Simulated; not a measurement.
What Si → Cr does to SiO2

Take SiO₂ (space group P4_12_12, No. 92; a = 5.0298 Å, c = 7.0120 Å) as the base.

Perturbation: Cr takes the place of Si on all its sites, then cell and atoms are relaxed.

All numbers come from PBEsol, without spin-orbit coupling. Γ-centred 7×7×5 mesh, Fermi–Dirac width 0.05 eV, for the changed cell.

The volume per atom goes up by 2.64 Å³ to 17.42 Å³ and the density rises by 0.42 g/cm³ (2.25 g/cm³ → 2.67 g/cm³). The lattice parameter a goes up by 0.326 Å to 5.356 Å and the c/a ratio decreases by 0.033, from 1.394 to 1.361. The space group remains P4_12_12 (No. 92) and the shortest interatomic distance increases by 0.130 Å (1.619 Å → 1.749 Å). The band gap goes from 5.57 eV to zero and the magnetic state becomes ferromagnetic (base: not spin-polarised). The largest site moment goes from zero to 1.52 μB.

Stability against distortions was not tested. As relaxed here, CrO2 is a hypothetical phase, not in the database extracts checked. No Hubbard U is applied and the Cr moments were started parallel. The cell's four Cr atoms could also hold an antiferromagnetic order, which may lie lower in energy, so the gap and moments can be off.
